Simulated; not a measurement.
For MgO (model structure, started from the litharge type, relaxed to flat square sheets stacked with Mg above Mg and O above O, P4/mmm, No. 123, 2 atoms in the primitive cell), PBEsol (plane waves, PAW) gives:

```
Property              Value
------------------  -------
lattice constant a  2.809 Å
c axis length       4.559 Å
```

**Question.** What does PBE-D3(BJ) (PAW) give for the same quantities?

**Answer.** 
- lattice constant a: 2.812 Å (goes up by 0.1 %)
- lattice parameter c: 3.774 Å (shrinks by 17 %)

Changes are worked out from the printed values.

Unless a cell is named, each level is at its own relaxed cell (PBEsol 17.99, PBE-D3(BJ) 14.93 Å³/atom).

The program's density-functional and Hartree–Fock values are scalar-relativistic unless marked +SOC, with PAW data made under PBE.

A model structure was made by putting elements into a prototype or built by hand; it is no filed structure, need not be a known phase, and can be a saddle point held by its symmetry.

The program is a first-principles code.
